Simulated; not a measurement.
We consider cubic perovskite PbTiO3 (cubic high-temperature phase), described by r²SCAN (PAW).

Numerical settings: plane-wave cutoff 560 eV, 8×8×8 k mesh, Fermi–Dirac smearing 0.01 eV, no spin polarisation, scalar-relativistic PAW data made under PBE.

Pressure at four volumes; x = ln(V/12.186 Å³). One pressure is withheld.

| V (Å³/atom) | x | P (GPa) |
|---|---|---|
| 11.455 | -0.0619 | ? |
| 11.699 | -0.0408 | 8.61 |
| 12.186 | 0.0000 | 0.00 |
| 12.917 | 0.0583 | -9.87 |

Q: Pass a parabola P(x) through the three rows shown, estimate the bulk modulus and its pressure derivative near zero pressure, and predict the withheld pressure.

A: Slopes between the rows: (0.00 − (8.61))/(0.0000 − (-0.0408)) = -211.03 and (-9.87 − (0.00))/(0.0583 − (0.0000)) = -169.30 GPa. Their difference over the span 0.0991 is c = 41.73/0.0991 = 421.1 GPa, so P(x) = 8.61 + (-211.03)(x − (-0.0408)) + 421.1 (x − (-0.0408))(x − (0.0000)). At the middle row B = −dP/dx = −[-211.03 + 421.1 × 0.0408] = 193.8 GPa, and B′ = dB/dP = 2c/B = 4.3. At x = -0.0619 the parabola gives 13.61 GPa; the run gives 13.67 GPa. The Birch–Murnaghan fit to the energies at all volumes has B0 = 193 GPa and B′ = 4.4.

Note: the relaxation could not lower the start's symmetry, so the cell can be a saddle point above a distorted one.

Spin–orbit coupling is not included; it can shift volumes and moduli of such heavy elements.
